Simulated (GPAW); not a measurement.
GPAW run on Li2O (Fm-3m, 3 atoms in the cell): relaxation of cell and atoms.

Method of the run: PBE, GPAW PAW datasets PBE (gpaw-data 1.0.1) (plane waves; GPAW 25.7.0).

```
Li2O
1.0
    0.00000     2.30884     2.30884
    2.30884     0.00000     2.30884
    2.30884     2.30884     0.00000
Li O
2 1
Direct
  0.25000   0.25000   0.25000
  0.75000   0.75000   0.75000
  0.00000   0.00000   0.00000
```

Reference input (self-consistent single point, DFT PBE, plane waves, GPAW PAW datasets PBE (gpaw-data 1.0.1)): mode = pw; ecut = 950 eV; xc = PBE; kpts = 12 12 12; mesh shift (steps) = 0 0 0; occupations.name = fermi-dirac; occupations.width = 0.01 eV; nbands = -8; convergence.density = 1e-05 e/electron; convergence.energy = 1e-05 eV/electron; convergence.bands = -6; symmetry.symmorphic = false. This run's input differs from it in these lines:

```diff
@@ -1,2 +1,4 @@
 from ase import Atoms
+from ase.filters import FrechetCellFilter
+from ase.optimize import BFGS
 from ase.units import GPa
@@ -24,2 +26,10 @@
 
+target = FrechetCellFilter(atoms)
+
+opt = BFGS(target, logfile='-')
+converged = opt.run(fmax=0.05, steps=40)
+print('Relaxation converged:', converged)
+print('Cell:', atoms.cell.cellpar().round(4))
+print(atoms.get_scaled_positions().round(5))
+
 energy = atoms.get_potential_energy()
```

Output (repeated stretches shortened):

```
     iter     time        total  log10-change:
                         energy   eigst   dens
iter:   1 --:--:--   -15.265058   +0.60
iter:   2 --:--:--   -15.035718   -1.65  -0.79
iter:   3 --:--:--   -14.493577   -1.67  -0.83
iter:   4 --:--:--   -14.429791   -2.11  -1.04
iter:   5 --:--:--   -14.426970   -2.36  -1.31
iter:   6 --:--:--   -14.429459   -3.53  -1.86
iter:   7 --:--:--   -14.430556   -3.87  -2.09
iter:   8 --:--:--   -14.430422   -4.61  -2.75
iter:   9 --:--:--   -14.430421   -6.78  -3.61
iter:  10 --:--:--   -14.430424c  -6.37  -3.56
iter:  11 --:--:--   -14.430424c  -7.88c -4.26
iter:  12 --:--:--   -14.430423c  -7.05  -4.11
iter:  13 --:--:--   -14.430423c  -9.43c -5.16c
Converged after 13 iterations.

Dipole moment: (-0.000000, -0.000000, -0.000000) |e|*Ang

Energy contributions relative to reference atoms: (reference = -2446.427942)

Kinetic:        +17.125204
Potential:      -15.555378
External:        +0.000000
XC:             -16.239353
Entropy (-ST):   -0.000000
Local:           +0.239104
SIC:             +0.000000
--------------------------
Free energy:    -14.430423
Extrapolated:   -14.430423

Showing only first 2 kpts
 Kpt  Band  Eigenvalues  Occupancy
  0     2      1.35970    2.00000
  0     3      1.35970    2.00000
  0     4      6.61820    0.00000
  0     5     13.32380    0.00000

  1     2      1.25283    2.00000
  1     3      1.25283    2.00000
  1     4      6.86121    0.00000
  1     5     13.38740    0.00000

Fermi level: 2.52430

Gap: 4.974 eV
Transition (v -> c):
   [... lines left out ...]
Direct gap: 5.259 eV
Occupation numbers: Fermi-Dirac:
Atomic positions and initial magnetic moments
Free energy:    -14.431609
Fermi level: 2.50393
Gap: 4.969 eV
Direct gap: 5.241 eV
Occupation numbers: Fermi-Dirac:
Atomic positions and initial magnetic moments
Free energy:    -14.439983
   [... lines left out ...]

Forces in eV/Ang:
  0 Li    0.00000    0.00000    0.00000
  1 Li   -0.00000    0.00000   -0.00000
  2 O     0.00000    0.00000    0.00000

BFGS:    2 --:--:--      -14.439983        0.005548
Relaxation converged: True
Cell: [ 3.3056  3.3056  3.3056 60.     60.     60.    ]
[[0.25 0.25 0.25]
 [0.75 0.75 0.75]
 [0.   0.   0.  ]]
Energy (eV): -14.439983
Stress (GPa, Voigt): [-0.1044 -0.1044 -0.1044  0.     -0.      0.    ]
```

The run converged. GPAW prints stress with tension positive. 

Summary of the result:
| Item | Value |
|---|---|
| Free energy E − TS (from the program's reference atoms) | -14.4400 eV |
| Top of the valence band (on the code's own zero) | 1.17 eV |
| Gap on the k-point mesh | 4.90 eV |
| Final cell | a = b = c = 3.306 Å, α = β = γ = 60.00° |
| Final volume per atom | 8.51 Å³ |
| Relaxation steps | 2 |

At such cutoffs GPAW's stress carries a finite-basis (Pulay) error, which enters relaxed cells too; its log prints stress with tension positive.

The starting cell has typed, rounded lattice constants, without a prior relaxation at this level. Its lattice was rescaled by a random factor within 2.5 % of one. The relaxation keeps the symmetry of its start, so its end need not be a minimum.

Cost on one core of a shared machine: roughly 70 s.
